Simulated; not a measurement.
Starting geometry of a relaxation of a model of amorphous In24O38Si, as a machine-learned potential (CHGNet) left it. It is a model cell: composition and starting density were chosen by hand, and all elements were melted together.

```
CELL_PARAMETERS angstrom
      9.63532     0.00000     0.00000
      0.00000     9.63532     0.00000
      0.00000     0.00000     9.63532
ATOMIC_POSITIONS crystal
  In 0.89705 0.54762 0.36506
  In 0.32728 0.94531 0.36921
  In 0.45098 0.97977 0.00507
  In 0.27400 0.63753 0.99814
  In 0.18010 0.28458 0.92331
  In 0.95546 0.84706 0.22715
  In 0.66318 0.11115 0.34118
  In 0.42798 0.31265 0.19565
  In 0.61126 0.07276 0.68023
  In 0.84092 0.10970 0.98136
  In 0.22644 0.29430 0.53915
  In 0.96188 0.98673 0.57031
  In 0.60711 0.63156 0.17069
  In 0.02684 0.56419 0.75472
  In 0.67138 0.78170 0.51320
  In 0.87658 0.46855 0.04196
  In 0.37317 0.69006 0.67063
  In 0.55456 0.39964 0.87969
  In 0.10394 0.93065 0.90611
  In 0.04010 0.19158 0.26498
  In 0.74412 0.78633 0.88318
  In 0.26150 0.57346 0.35397
  In 0.57209 0.44896 0.52809
  In 0.88869 0.28441 0.66849
  O  0.16891 0.72900 0.78411
  O  0.06135 0.14953 0.04277
  O  0.64071 0.43556 0.07359
  O  0.36285 0.74585 0.44683
  O  0.56690 0.30626 0.36085
  O  0.10463 0.49468 0.97849
  O  0.62658 0.07150 0.90621
  O  0.77613 0.13501 0.54346
  O  0.74792 0.88729 0.69393
  O  0.84452 0.30713 0.88853
  O  0.11429 0.35581 0.72545
  O  0.12528 0.98334 0.29070
  O  0.19715 0.95905 0.58171
  O  0.87423 0.83870 0.43529
  O  0.23370 0.33212 0.31248
  O  0.91631 0.37208 0.23607
  O  0.34373 0.48152 0.54280
  O  0.45204 0.07043 0.21246
  O  0.40411 0.55713 0.84861
  O  0.03566 0.19725 0.49340
  O  0.90607 0.49039 0.57745
  O  0.84348 0.59884 0.86397
  O  0.55283 0.96507 0.46270
  O  0.26051 0.07467 0.84288
  O  0.26797 0.85194 0.03923
  O  0.83016 0.06840 0.21156
  O  0.66774 0.59572 0.38303
  O  0.91223 0.88668 0.00489
  O  0.43355 0.90833 0.73299
  O  0.39161 0.55371 0.17734
  O  0.83045 0.65948 0.16771
  O  0.58628 0.63487 0.64982
  O  0.07600 0.65900 0.30023
  O  0.97022 0.06152 0.77566
  O  0.62862 0.31456 0.69489
  O  0.57695 0.79197 0.02318
  O  0.39076 0.28134 0.98623
  O  0.38612 0.15717 0.61396
  Si 0.31262 0.02152 0.68809
```

Level of theory: PBE, scalar-relativistic without spin-orbit coupling (plane waves to 420 eV, PAW). Sampling: the zone centre alone; Fermi-Dirac width 0.02 eV; no spin polarisation. The cell may change its volume and shape.

Cut-offs for bonds: In-In 3.12 Å, In-O 2.70 Å, In-Si 2.78 Å, O-O 1.58 Å, O-Si 2.12 Å, Si-Si 2.60 Å. Two cations that share two anions don't count as bonded, nor two that share one unless they lie closer than In-In 3.04 Å, In-Si 2.71 Å, Si-Si 2.38 Å.

Task: What does the relaxation do?

Result: The energy falls by 8 meV/atom in 15 steps, and the largest force component goes from 0.26 to 0.026 eV/Å. The calculation finished and met its thresholds. The volume changes by -1.3 %, to 883.1 Å³ (the energy change holds a step of up to some meV/atom where a fresh plane-wave basis is taken at the new cell). Stress components of up to 0.0 GPa stay. Mean coordination at one set of cut-offs (metal atoms count anions alone where O, N, F or Cl are present): In 5.42 to 5.42, O 3.53 to 3.53, Si 4.00 to 4.00.

Task: How do the atoms move (Å, apart from the cell's own change and a common shift)?

Result: 
```
atom     dx     dy     dz
----  -----  -----  -----
O34    0.43  -0.07  -0.01
O57   -0.05   0.05   0.30
In18  -0.18  -0.19  -0.02
In5   -0.25  -0.06   0.00
In12   0.16   0.03  -0.18
O31   -0.06   0.22   0.03
O36   -0.14  -0.03   0.18
O27    0.11   0.01  -0.18
O62    0.02  -0.01   0.20
O26    0.08  -0.15   0.11
O61   -0.17   0.07   0.02
O58    0.11  -0.03  -0.14
In8   -0.14  -0.08   0.04
In21  -0.14  -0.05  -0.04
O48    0.04  -0.11   0.10
O38   -0.12   0.07  -0.04
In23   0.13   0.07   0.02
O53    0.05  -0.08   0.10
In24   0.12  -0.05  -0.05
O28    0.11   0.00  -0.07
O49   -0.04  -0.10   0.08
O45   -0.13  -0.03  -0.01
Si63   0.05  -0.05   0.11
In13  -0.02  -0.10  -0.07
O47   -0.06   0.10   0.02
O37    0.11  -0.04  -0.02
O35    0.09   0.06  -0.05
In9    0.07   0.09  -0.01
In11   0.09   0.04   0.05
In4    0.01  -0.05  -0.09
O33   -0.04   0.06   0.06
In15  -0.06   0.06   0.01
O42   -0.07  -0.01  -0.05
O25   -0.04  -0.01  -0.07
In16   0.02   0.05  -0.06
O56    0.04   0.07   0.02
In6   -0.07  -0.02   0.01
O41    0.07   0.03  -0.02
O50   -0.04   0.07  -0.01
O44    0.06   0.04  -0.02
In22   0.04   0.01  -0.06
In19  -0.05  -0.05   0.01
O40    0.03   0.04  -0.05
O46   -0.01   0.03  -0.06
O52   -0.06   0.02  -0.03
O39   -0.01  -0.04   0.05
O59    0.05   0.03   0.03
O43    0.04   0.02  -0.04
In14  -0.04   0.01  -0.03
O51   -0.01   0.05  -0.02
In3   -0.04  -0.02  -0.03
O54   -0.01  -0.05  -0.01
In10  -0.02  -0.01   0.04
O32    0.04   0.00  -0.03
O60    0.00   0.02   0.04
In1   -0.04  -0.01  -0.01
O29    0.01   0.03   0.00
In20  -0.02   0.02   0.01
In17  -0.01   0.00  -0.03
In2    0.00  -0.01  -0.03
O55   -0.01   0.00  -0.02
O30   -0.02   0.01   0.00
In7    0.00   0.01   0.00
```
